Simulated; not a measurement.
A working input for AlN (P6_3mc, 4 atoms in the cell) (DFT, LDA (PW92), plane waves, PAW files made with PBE):

Input:
```yaml
crystal:
  lattice:
    - [3.076968, 0.000000, 0.000000]
    - [-1.538484, 2.664732, 0.000000]
    - [0.000000, 0.000000, 4.934180]
  atoms:
    - { symbol: Al, position: [0.666667, 0.333333, 0.499290] }
    - { symbol: Al, position: [0.333333, 0.666667, 0.999290] }
    - { symbol: N, position: [0.666667, 0.333333, 0.880710] }
    - { symbol: N, position: [0.333333, 0.666667, 0.380710] }
basis:
  ecutwfc: 420.0
kpoints:
  mp_grid: { grid: [12, 12, 7] }
hamiltonian:
  xc: lda
  pseudopotentials: { paw: { folder: ./paw }, kind: paw }
scf:
  occupations: { method: fixed }
output:
  forces: true
  eigenvalues: true
  stress: true
```

The run converged in 6 iterations: free energy E − TS (on the zero of these files) -1779.7102 eV; top of the valence band (on the code's own zero) 7.18 eV; gap on the k-point mesh 4.51 eV; pressure 2.04 GPa; largest force (vector length) 0.016 eV/Å. Each of these slips is then made, one at a time:

(1)
```diff
-    - { symbol: Al, position: [0.666667, 0.333333, 0.499290] }
+    - { element: Al, position: [0.666667, 0.333333, 0.499290] }
```

(2)
```diff
-    - { symbol: Al, position: [0.666667, 0.333333, 0.499290] }
-    - { symbol: Al, position: [0.333333, 0.666667, 0.999290] }
-    - { symbol: N, position: [0.666667, 0.333333, 0.880710] }
-    - { symbol: N, position: [0.333333, 0.666667, 0.380710] }
+    - { symbol: Al, position_ang: [0.666667, 0.333334, 0.499290] }
+    - { symbol: Al, position_ang: [0.333331, 0.666668, 0.999290] }
+    - { symbol: N, position_ang: [0.666667, 0.333334, 0.880712] }
+    - { symbol: N, position_ang: [0.333331, 0.666668, 0.380711] }
```

(3)
```diff
+    - { symbol: N, position: [0.353931, 0.738316, 0.373256] }
```

**Question.** How does each altered input end?

**Answer.** 
(1) A keyword that the program does not know. The program stopped before any SCF iteration.
```
Error: YAML parse error: error: line 7 column 9: unknown field `element`, expected one of symbol, position, position_ang, spin, spin_axis, wyckoff
 --> <input>:7:9
  |
5 |     - [0.000000, 0.000000, 4.934180]
6 |   atoms:
7 |     - { element: Al, position: [0.666667, 0.333333, 0.499290] }
  |         ^ unknown field `element`, expected one of symbo [...]
```

(2) Fractional and Cartesian coordinates mixed up. The run ended without a result after 10 iterations.
```
refused after 10 iterations: one_centre_occupation = 8.74e0 (threshold 2.00e0); read on the Al atom at site 0 (counted from 0), in its partial waves of l = 2. The loop had accepted its state. The figure is how many electrons the atom's PAW partial-wave expansion lays in one spin orbital inside its sphere. Of a state that the partial waves describe, [...]
```

(3) One atom entered twice. The program stopped before any SCF iteration.
```
Error: inconsistent input (scf.occupations.method, magnetization): a σ = 0 step fill (method: fixed, or a smearing width below the step floor) cannot realise an odd electron count (21) without a locked total moment — the per-k integer fill puts the same N_el/2 bands in each spin channel; set magnetization.spin_polarized: true with magnetization.spi [...]
```

The starting cell comes from a database of computed structures (which also holds hypothetical and non-ambient phases and stackings), without a prior relaxation at this level. Its lattice was rescaled by a random factor within 2.5 % of one. The program's pressure includes its estimate of the finite-basis (Pulay) stress.

Left out of this page: 4 runs of the series outside the window shown, repeating another row's setting, or not comparable.
